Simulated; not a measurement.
Start of a relaxation of zinc blende CdSe, (001) cell, strained to CdSe +3.0% (CdSe held in this type, which need not be the stable form; held in plane at the lattice of CdSe strained by +3 %):

```
CELL_PARAMETERS angstrom
      4.51311     0.00000     0.00000
      0.00000     4.51311     0.00000
      0.00000     0.00000     6.06472
ATOMIC_POSITIONS crystal
  Cd 0.00000 0.00000 0.00000
  Se 0.50000 0.00000 0.25000
  Cd 0.50000 0.50000 0.50000
  Se 0.00000 0.50000 0.75000
```

Method: PBE (plane waves to 420 eV, PAW). Spin–orbit coupling is left out. Its k-point mesh 7×7×5, Fermi–Dirac width 0.01 eV.

Held fixed: cell quantities a, b, angles; free forces relaxed under 0.01 eV/Å.

Problem. What does it relax into, and how much energy is released?

Solution. The energy falls by 0.009 eV, and the end has space group I-4m2, which the start had and the run cannot lower.

```
CELL_PARAMETERS angstrom
      4.51311     0.00000     0.00000
      0.00000     4.51311     0.00000
      0.00000     0.00000     5.93048
ATOMIC_POSITIONS crystal
  Cd 0.00000 0.00000 0.00000
  Se 0.50000 0.00000 0.25000
  Cd 0.50000 0.50000 0.50000
  Se 0.00000 0.50000 0.75000
```
